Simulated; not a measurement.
Data:

End structure of the (100) surface of rock-salt TaC, Ru on all Ta sites of the second plane (bottom of the slab: a bare face, its two planes held):

```yaml
crystal:
  lattice:
    - [3.16473, 0.00000, 0.00000]
    - [0.00000, 3.16473, 0.00000]
    - [0.00000, 0.00000, 27.00000]
  atoms:
    - { symbol: C, position: [0.00000, 0.00000, 0.29813] }
    - { symbol: Ta, position: [0.50000, 0.50000, 0.29813] }
    - { symbol: C, position: [0.50000, 0.50000, 0.38101] }
    - { symbol: Ta, position: [0.00000, 0.00000, 0.38101] }
    - { symbol: C, position: [0.00000, 0.00000, 0.46453] }
    - { symbol: Ta, position: [0.50000, 0.50000, 0.46323] }
    - { symbol: C, position: [0.50000, 0.50000, 0.54483] }
    - { symbol: Ta, position: [0.00000, 0.00000, 0.54895] }
    - { symbol: C, position: [0.00000, 0.00000, 0.62977] }
    - { symbol: Ru, position: [0.50000, 0.50000, 0.62375] }
    - { symbol: C, position: [0.50000, 0.50000, 0.71013] }
    - { symbol: Ta, position: [0.00000, 0.00000, 0.70333] }
```

Model: 12-atom slab, 10.9 Å thick at the start, 12x12x1 mesh, Fermi-Dirac 0.1 eV, dipole correction, single point; on the structure that PBE left under its start's symmetry; no spin, no spin-orbit, no U. In PBE it is, or lies within 0.01 eV a 1x1 cell of, the lowest of the 2 structures of its composition computed so far; larger cells were not tried.

What work function of the top face does r2SCAN, at the PBE geometry give?

4.24 eV
